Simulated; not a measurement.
GaAs under load (space group I-4m2), r2SCAN with spin-orbit coupling, rigid bands run with an electronic-structure code. Condition of this run: biaxial stress xx = yy = -1 GPa (compression positive) (the target of the relaxation). Band gap 0.75 eV, N_c = 2.92e17 cm⁻³ and N_v = 4.92e18 cm⁻³ at 300 K, conductivity masses along x (a = (0.00, 2.86, 2.81) Å; b = (2.86, 0.00, 2.81) Å; c = (2.86, 2.86, 0.00) Å) of 0.0548 mₑ (electrons) and 0.406 mₑ (holes). Take k_BT = 0.02585 eV.

Q: Find the intrinsic carrier density and the intrinsic Fermi level.

A: n_i = √(N_c N_v) exp(−E_g/2k_BT) = 1.20e18 × exp(−14.51) = 6.0e11 cm⁻³. The level lies (k_BT/2) ln(N_v/N_c) = 37 meV from mid-gap (positive towards the conduction band). Each 0.1 eV added to the gap lowers n_i by a factor of 6.9.

Q: What thermal injection velocity √(2k_BT/πm) limits a ballistic channel along the direction named?

A: 2.30e7 cm/s for electrons and 8.44e6 cm/s for holes, a ratio of √(m_h/m_e) = 2.72, for dilute carriers.

Rigid bands with the computed gap; masses take one relaxation time for all states.
